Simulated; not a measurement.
## A self-consistent single point of Mn2B4W (Immm, 7 atoms in the cell) with the unnamed code

Computed with PBEsol, PAW files made with PBE (plane waves; the unnamed code).

The input file:

Unnamed-code input:
```yaml
crystal:
  lattice:
    - [-1.51121000, 1.54760500, 6.43737500]
    - [1.51121000, -1.54760500, 6.43737500]
    - [1.51121000, 1.54760500, -6.43737500]
  atoms:
    - { symbol: Mn, position: [0.18637000, 0.18637000, 0.00000000], spin: 4.0 }
    - { symbol: Mn, position: [0.81363000, 0.81363000, 0.00000000], spin: 4.0 }
    - { symbol: B, position: [0.35199000, 0.35199000, 0.00000000] }
    - { symbol: B, position: [0.64801000, 0.64801000, 0.00000000] }
    - { symbol: B, position: [0.42756000, 0.92756000, 0.50000000] }
    - { symbol: B, position: [0.57244000, 0.07244000, 0.50000000] }
    - { symbol: W, position: [0.00000000, 0.50000000, 0.50000000] }
kpoints:
  mp_grid: { grid: [8, 8, 8] }
hamiltonian:
  xc: pbesol
  pseudopotentials: { paw: { folder: ./paw }, kind: paw }
magnetization:
  spin_polarized: true
scf:
  occupations: { method: fermi_dirac, width: 0.1 eV }
output:
  forces: true
  eigenvalues: true
  stress: true
```

The program printed (abridged):

```
WARN basis.ecutwfc = 420 eV, the default
WARN dft: RAYON_NUM_THREADS=1 ignored (pool sized by the plan → 1); use --threads N
basis.fft_grid_basis auto: the FFT boxes are laid along the combinations [[1, 0, 1], [0, 1, 1], [0, 0, 1]] of the cell's own vectors, 3.095, 3.022 and 6.791 Å …
Pseudopotentials: kind: paw
Pseudopotential: Mn, paw, valence charge 15
Pseudopotential: B, paw, valence charge 3
Pseudopotential: W, paw, valence charge 14
Crystal: 7 atoms, lattice volume = 60.222 Å³
Basis set: ecut = 420 eV, 1177 PW (Γ), FFT grids on a1+a3, a2+a3, a3, exchange–correlation on 48×48×96 points (8 copies of the dense FFT grid, shifted against one another)
Bands: 39, of which v1, the nominal top of the filled ones, is band 28 counted from 1 (27 counted from 0)
Symmetry: 8 space group operations
Space group: Immm (ITA 71), of the structure as read, at distance tolerance 3.9e-5 Å
Magnetic group: BNS 71.533 (UNI 631), of the structure as read, at distance tolerance 3.9e-5 Å
k-points: 95 of 512
PAW frozen core: Mn, regenerated for the run's functional, and the local potential with it
PAW frozen core: B, regenerated for the run's functional, and the local potential with it
PAW frozen core: W, regenerated for the run's functional, and the local potential with it
Initial density: superposition of atomic densities (chi_scale 0.1, normalization cell, long waves kept (reshape's long-wave potential 0.15 eV rms))
Starting moments: Σ|m| = 8 μB on 2 of 7 sites
Initial wavefunctions: pseudopotential atomic-orbital guess
Eigensolver: davidson
Functional: x = pbesol(κ = 0.804, μ = 0.12345679012345678), c = pbesol(β = 0.046)
SCF iter   1: F=—  HF=-18616.954589 eV  |F-HF|=—  |Δ(HF+E_count)|=         —  Δρ=1.61e-1 (↑1.42e-1 ↓1.61e-1)  dr2=5.82e1  dr2_m=9.57e0  M=3.320 μB ∫|m|=3.807 μB  β_m=0.30  ethr=3.10e-3  ⟨swp⟩=5.9  Hψ=27449  notcnv=0  defer=1
Mixer restart at iter 1: flushing history
all-band conjugate gradients solve this SCF's bands
preconditioner: auto → Kerker (q_TF=auto, 2.695 Å⁻¹)
spin=Collinear: Kerker preconditioning applied to the charge; magnetization (m = ρ↑ − ρ↓) channel mixes plain (no charge-response kernel on spin).
SCF iter   2: F=—  HF=-18612.812803 eV  |F-HF|=—  |Δ(HF+E_count)|=    4.14e0  Δρ=1.20e-1 (↑9.17e-2 ↓1.20e-1)  dr2=3.57e1  dr2_m=4.61e0  M=3.343 μB ∫|m|=3.838 μB  β_m=0.65  ethr=3.10e-3  ⟨swp⟩=3.0  Hψ=14729  notcnv=0  defer=332
   [... lines left out ...]
SCF iter  11: F=—  HF=-18609.010563 eV  |F-HF|=—  |Δ(HF+E_count)|=   8.04e-8  Δρ=3.99e-6 (↑3.99e-6 ↓2.86e-6)  dr2=4.28e-8  dr2_m=3.85e-10  M=3.430 μB ∫|m|=3.886 μB  β_m=0.95  ethr=1.81e-9  ⟨swp⟩=2.1  Hψ=9071  notcnv=0  defer=240
iter 12 met the thresholds in force, and the SCF goes on: an eigenvalue changes by 0.67 meV, over its tolerance of 0.50 meV (output.eigenvalues, Limitations)
SCF iter  12: F=-18609.010563 eV  HF=-18609.010563 eV  |F-HF|=2.69e-8  |Δ(HF+E_count)|=   1.22e-9  Δρ=2.73e-6 (↑2.73e-6 ↓2.59e-6)  dr2=2.84e-8  dr2_m=1.38e-11  M=3.430 μB ∫|m|=3.886 μB  β_m=0.98  ethr=7.65e-11  ⟨swp⟩=8.6  Hψ=28001  notcnv=0
SCF iter  13: F=-18609.010563 eV  HF=-18609.010563 eV  |F-HF|=6.04e-10  |Δ(HF+E_count)|=   2.23e-9  Δρ=4.68e-7 (↑4.68e-7 ↓3.81e-7)  dr2=6.09e-10  dr2_m=1.41e-12  M=3.430 μB ∫|m|=3.886 μB  ethr=5.08e-11  ⟨swp⟩=2.0  Hψ=16994  notcnv=0
SCF 1 converged in 13 iterations: F = -18609.010563 eV  dr2 = 6.09e-10
SCF converged after 13 iterations
an eigenvalue changed by more than its tolerance at an iteration that met the thresholds in force, so the SCF went on 1 time …
Magnetization: 3.4295 μB (29.7148 up, 26.2852 down)
Absolute magnetization: 3.8907 μB (∫|ρ↑−ρ↓|, with the PAW one-centre terms)
Spin contamination: 0.1150 ħ² per cell (⟨S²⟩ above its minimum at these occupations)
Per-site moments (μB) at R_I (Å): [(1.64697059660974, 0.8795679118736938), (1.6469705966097414, 0.8795679118736937), (-0.03698279916265465, 0.7413965859339671), (-0.03698279916265504, 0.7413965859339674), (-0.015754405915880256, 0.7413965859339671), [...]
Free energy (F): -18609.010563 eV
Harris-Foulkes:  -18609.010563 eV  (|F-HF|=6.04e-10)
Internal energy: -18608.924674 eV  (E = F + TS)
E sigma→0 (E₀):  -18608.967618 eV
Entropy (-TS):   -0.085889 eV (-12.270 meV/atom)
Fermi energy:    18.601173 eV
--- Per-component energies (eV) ---
  E_band       = -394.595828
  E_kinetic    = 1267.742568
  E_local      = -4981.265300  (includes V_loc(G=0)·N_el)
  E_nonlocal   = 924.042595
  E_hartree    = 1969.362046
  E_xc         = -619.745061
  E_vxc        = -672.289782  (∫ρ·V_xc dr)
  E_paw        = -11345.634391  (= ΣΔE_a)
  E_vpaw       = -871.552086  (= ΣTr[D̂ρ^β])
  E_aug_tail   = 0.000371  (compensation charges beyond the density's cutoff)
  E_ewald      = -5824.047505
  E_core_change = 0.620003  (= ΣΔE_core)
  E_smearing   = -0.085889  (= −TS)
  E_closure    = 0.000000  (closes the sum)
  Σ components = -18609.010563   (vs F -18609.010563, Δ=0.00e0)
--- Forces (eV/Å), atoms counted from 1 ---
  atom   1  Mn     0.00000000     0.00000000    -0.19610973
  atom   2  Mn     0.00000000     0.00000000     0.19610973
  atom   3  B      0.00000000     0.00000000    -0.05351246
  atom   4  B      0.00000000     0.00000000     0.05351246
  atom   5  B      0.00000000     0.00000000     0.05119059
  atom   6  B      0.00000000     0.00000000    -0.05119059
  atom   7  W      0.00000000     0.00000000     0.00000000
  max |Σ_I F_I| component: 6.94e-18 eV/Å
--- Stress (GPa, compression-positive) ---
       -8.868118       0.000000       0.000000
        0.000000      -9.754380       0.000000
        0.000000       0.000000      -9.712124
  P = ⅓ Tr σ = -9.4449 GPa (-94.449 kbar)
  The stress holds the Pulay correction. Without it, at fixed plane waves, as pw.x and ABINIT print it: P = -9.7032 GPa
--- Band table (eV; the first three rows and the last of 190) ---
  k-point 0 ↑: bands = ["-61.3460", "-61.3117", "-56.2701", "-30.2983", "-30.2599", "-30.2149", "-30.2134", "-30.1640", "-30.1350", "-20.5325", "-20.5111", "-20.3962", "3.8591", "6.9598", "8.3535", "13.1254", "13.2306", "13.9139", "14.1839", [...]
  k-point 1 ↑: bands = ["-61.3424", "-61.3131", "-56.2656", "-30.3026", "-30.2684", "-30.2260", "-30.2134", "-30.1557", "-30.1438", "-20.5768", "-20.4991", "-20.4509", "4.3870", "7.1331", "8.8769", "12.4639", "12.9566", "13.2050", "13.5515", [...]
  k-point 2 ↑: bands = ["-61.3337", "-61.3166", "-56.2546", "-30.3117", "-30.2920", "-30.2388", "-30.2116", "-30.1639", "-30.1512", "-20.6793", "-20.5779", "-20.4697", "5.7277", "7.6350", "9.8130", "11.3508", "11.7114", "12.3475", "13.6752", [...]
  k-point 94 ↓: bands = ["-59.4083", "-59.3718", "-56.2714", "-28.4972", "-28.3911", "-28.3736", "-28.2809", "-28.2315", "-28.1440", "-20.5374", "-20.5200", "-20.3878", "4.0990", "6.1421", "9.5278", "12.7385", "13.5086", "13.9474", "14.1312", [...]
```

The run converged in 13 iterations.

The starting cell comes from a database of computed structures (which also holds hypothetical and non-ambient phases and stackings), without a prior relaxation at this level. Spin-orbit coupling is off. The magnetic order is the one reached from the typed start; others were not searched systematically. With a pressure of about -9 GPa the cell is away from its equilibrium volume at this level. The unnamed code's pressure includes its estimate of the finite-basis (Pulay) stress.
